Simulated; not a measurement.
This concerns the energy of the reaction as written. Reaction: 4 cell B + 2 As (R-3m) → cell A + 2 Si (diamond). A negative value means that the right-hand side lies lower.

Cell A: a periodic stack of composition Ni16Si94As2, 3.20 g/cm³, strained in plane, with a, b and their angle held at those of Si (diamond, Fd-3m); spin state with PBE: no moments, k-point mesh 3×3×1.
```xyz
112
Lattice="7.6665 0.0000 -0.0005 -3.8333 6.6394 0.0005 1.9143 -1.1052 37.9685" Properties=species:S:1:pos:R:3 pbc="T T T"
Si     3.8325     0.0004    37.3025
Ni     0.0059     0.0040     0.1048
Si    -0.0058     2.2165     0.7010
Si     3.8386    -0.0031     2.3746
Ni    -0.0026     2.2147     3.1212
Si     1.9165     1.1066     3.8204
Si    -0.0005     2.2134     5.4474
Ni     1.9187     1.1054     6.1466
Si     3.8337    -0.0002     6.8837
Si     1.9218     1.1036     8.5668
Ni     3.8334    -0.0001     9.1524
Si    -0.0021     2.2143     9.9337
As     0.0016     2.2122    12.3239
Si     1.9752     1.0727    13.1160
Si     1.9114     1.1096    15.4517
Si     3.8326     0.0004    16.2064
Si     3.8326     0.0004    18.5549
Si    -0.0006     2.2135    19.3274
Si    -0.0012     2.2138    21.6735
Si     1.9155     1.1072    22.4464
Si     1.9149     1.1076    24.7899
Si     3.8316     0.0010    25.5628
Si     3.8310     0.0013    27.9089
Si    -0.0022     2.2144    28.6813
Si    -0.0023     2.2144    31.0299
Si     1.9190     1.1052    31.7846
Si     1.8551     1.1421    34.1203
As     3.8288     0.0026    34.9124
Si     1.9108     3.3188    37.2715
Ni    -1.9173     3.3201     0.1154
Si    -1.9161     5.5269     0.7024
Si     1.9191     3.3131     2.3731
Ni    -1.9116     5.5326     3.1206
Si     0.0068     4.4281     3.8204
Si    -1.9239     5.5314     5.4479
Ni    -0.0056     4.4269     6.1477
Si     1.9091     3.3189     6.8947
Si    -0.0011     4.4325     8.5659
Ni     1.9102     3.3160     9.1630
Si    -1.9137     5.5354     9.9653
Si    -1.9301     5.5245    12.2839
Si     0.0013     4.4923    13.1145
Si    -0.0001     4.4220    15.4509
Si     1.9208     3.3229    16.2149
Si     1.9168     3.3207    18.5581
Si    -1.9175     5.5329    19.3308
Si    -1.9175     5.5336    21.6745
Si    -0.0012     4.4270    22.4468
Si    -0.0016     4.4272    24.7900
Si     1.9146     3.3206    25.5622
Si     1.9147     3.3213    27.9060
Si    -1.9196     5.5335    28.6786
Si    -1.9237     5.5313    31.0219
Si    -0.0028     4.4322    31.7858
Si    -0.0042     4.3619    34.1223
Si     1.9272     3.3297    34.9529
Si     7.6644     0.0055    37.2710
Ni     3.8289     0.0025     0.1073
Si     3.8386     2.2156     0.7020
Si     7.6735     0.0011     2.3726
Ni     3.8360     2.2089     3.1201
Si     5.7517     1.0998     3.8199
Si     3.8309     2.2202     5.4474
Ni     5.7466     1.1111     6.1473
Si     7.6634     0.0069     6.8943
Si     5.7440     1.1044     8.5654
Ni     7.6665     0.0074     9.1626
Si     3.8325     2.2093     9.9648
Si     3.8338     2.2290    12.2834
Si     5.6934     1.0724    13.1140
Si     5.7535     1.1088    15.4505
Si     7.6658    -0.0052    16.2144
Si     7.6657    -0.0006    18.5576
Si     3.8328     2.2139    19.3303
Si     3.8322     2.2135    21.6740
Si     5.7486     1.1073    22.4463
Si     5.7483     1.1075    24.7895
Si     7.6647     0.0013    25.5618
Si     7.6641     0.0009    27.9055
Si     3.8312     2.2154    28.6782
Si     3.8311     2.2200    31.0214
Si     5.7434     1.1060    31.7854
Si     5.8035     1.1424    34.1218
Si     7.6631    -0.0142    34.9524
Si     5.7505     3.3193    37.2751
Ni     1.9161     3.3126     0.1048
Si     1.9174     5.5324     0.6826
Si     5.7489     3.3203     2.3837
Ni     1.9288     5.5258     3.1062
Si     3.8394     4.4227     3.8256
Si     1.9099     5.5367     5.4422
Ni     3.8205     4.4336     6.1617
Si     5.7440     3.3231     6.8928
Si     3.8319     4.4271     8.5853
Ni     5.7537     3.3175     9.1600
Si     1.9131     5.5348     9.9612
Si     1.9324     5.5237    12.2809
Si     3.8342     4.4257    13.0823
Si     3.8325     4.4267    15.4263
Si     5.7448     3.3226    16.2133
Si     5.7486     3.3204    18.5569
Si     1.9162     5.5331    19.3309
Si     1.9151     5.5337    21.6746
Si     3.8320     4.4270    22.4456
Si     3.8316     4.4272    24.7907
Si     5.7485     3.3205    25.5617
Si     5.7475     3.3211    27.9054
Si     1.9151     5.5337    28.6793
Si     1.9188     5.5316    31.0230
Si     3.8311     4.4275    31.8100
Si     3.8294     4.4285    34.1540
Si     5.7312     3.3305    34.9554
```

Cell B: a periodic stack of composition Ni4Si24, 3.12 g/cm³, strained in plane, with a, b and their angle held at those of Si (diamond, Fd-3m); spin state with PBE: no moments, k-point mesh 9×9×1.
```yaml
crystal:
  lattice:
    - [3.83326, 0.00000, 0.00013]
    - [-1.91663, 3.31970, -0.00013]
    - [1.91795, -1.10733, 38.00818]
  atoms:
    - { symbol: Si, position: [0.67281, 0.32719, 0.98141] }
    - { symbol: Ni, position: [0.99905, 0.00095, 0.00269] }
    - { symbol: Si, position: [0.32708, 0.67292, 0.01860] }
    - { symbol: Si, position: [0.97940, 0.02060, 0.06176] }
    - { symbol: Ni, position: [0.30605, 0.69395, 0.08184] }
    - { symbol: Si, position: [0.63292, 0.36708, 0.10120] }
    - { symbol: Si, position: [0.28571, 0.71429, 0.14289] }
    - { symbol: Ni, position: [0.61259, 0.38741, 0.16226] }
    - { symbol: Si, position: [0.93924, 0.06076, 0.18233] }
    - { symbol: Si, position: [0.59156, 0.40844, 0.22549] }
    - { symbol: Ni, position: [0.91959, 0.08041, 0.24140] }
    - { symbol: Si, position: [0.24583, 0.75417, 0.26268] }
    - { symbol: Si, position: [0.22554, 0.77446, 0.32396] }
    - { symbol: Si, position: [0.55214, 0.44786, 0.34412] }
    - { symbol: Si, position: [0.53148, 0.46852, 0.40596] }
    - { symbol: Si, position: [0.85796, 0.14204, 0.42648] }
    - { symbol: Si, position: [0.83732, 0.16268, 0.48827] }
    - { symbol: Si, position: [0.16380, 0.83620, 0.50882] }
    - { symbol: Si, position: [0.14316, 0.85684, 0.57060] }
    - { symbol: Si, position: [0.46963, 0.53037, 0.59116] }
    - { symbol: Si, position: [0.44901, 0.55099, 0.65293] }
    - { symbol: Si, position: [0.77547, 0.22453, 0.67349] }
    - { symbol: Si, position: [0.75484, 0.24516, 0.73527] }
    - { symbol: Si, position: [0.08132, 0.91868, 0.75582] }
    - { symbol: Si, position: [0.06068, 0.93932, 0.81761] }
    - { symbol: Si, position: [0.38716, 0.61284, 0.83813] }
    - { symbol: Si, position: [0.36650, 0.63350, 0.89997] }
    - { symbol: Si, position: [0.69310, 0.30690, 0.92014] }
```

Reference: Si (diamond, Fd-3m), 2 atoms in the cell, the relaxed perfect crystal repeated, atoms not moved again, k-point mesh 9×9×9 on the run's own vectors.

Reference: As (R-3m), 2 atoms in the cell, k-point mesh 12×12×12 on the run's own vectors. Conventional cell: a = b = 3.7842 Å, c = 10.1021 Å, α = β = 90.00°, γ = 120.00°.

Plane-wave PAW calculations with the program, its PAW set soft_1, cutoff 420 eV, 500 eV for r2SCAN. The structures are at rest with PBE+D3(BJ), within the held lattices; other levels are single points on them. Neutral cells; Fermi-Dirac smearing of at most 0.05 eV in the solids, energies taken to zero width. The lattices are those relaxed with PBE+D3(BJ) or held as stated, so at other levels the solids can be strained, which adds to the spread. Larger cells are relaxed from a start prepared with the learned potential CHGNet, on a coarser mesh till forces fall under 0.03 eV/Å, which some starts already meet. A dispersion term (D3(BJ), or D4 for r2SCAN) was computed beside these levels and is taken off wherever the name lacks it. Space groups of crystals are read within 0.01 Å. No zero-point or thermal terms. Cells are local rest points, mostly with their start's symmetry. No correction for cell size. The cells' k-point meshes differ in density, so the last digit is unsettled. Cell B has symmetry R-3m within 0.02 Å and got no random move, so less symmetric positions, which may lie lower, weren't tried.

**Question.** What is the computed value (r2SCAN+D4)?

**Answer.** 0.21 eV, for 4 cell B + 2 As (R-3m) → cell A + 2 Si (diamond).

**Question.** List the value at the remaining levels and say how far they part.

**Answer.** 
```csv
Functional,value (eV),less r2SCAN+D4
PBE,0.58,0.37
PBE+D3(BJ),0.50,0.29
r2SCAN,0.24,0.03
```

The levels shown span 0.37 eV, from r2SCAN+D4 (0.21) to PBE (0.58).
